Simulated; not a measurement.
CuNi3N under a change: biaxial strain +4.68 %, plane normal [111], relaxed out of plane

Base system: CuNi₃N in the anti-perovskite structure (space group Pm-3m, No. 221; a = 3.6843 Å; non-magnetic; a cell from a computed database, its experimental status unchecked). Axes: x, y, z lie along the cube axes.

Modification: tensile biaxial strain of 4.68 % in the plane normal to [111], as in epitaxy on a mismatched substrate; the out-of-plane cell vector and the atoms relax.

Calculations: PBEsol, PAW, 420 eV (no SOC). Γ-centred 13×13×13 mesh, Fermi–Dirac width 0.05 eV.

The volume per atom increases by 0.32 Å³, from 10.00 Å³ to 10.32 Å³ and the space group goes from Pm-3m (No. 221) to R-3m (No. 166). The shortest interatomic distance goes up by 0.024 Å, from 1.842 Å to 1.866 Å and the energy goes up by 27 meV/atom. The pressure (mean of the normal stresses, compression positive) goes from zero to -6.1 GPa and the band gap stays zero. The out-of-plane strain amounts to -5.85 % (rough) and the mean in-plane stress (compression positive) amounts to -9.2 GPa (rough).

Cost of the whole job for the changed cell (relaxation, final SCF and bands): around 5 core-minutes (rough).

Without a gap, meshes like the base's 13×13×13 leave anisotropic stresses uncertain by several tenths of a GPa, and small strain energies with them. Stability against distortions was not tested. Seeded moments were not kept for the base. All final runs are without spin polarisation.
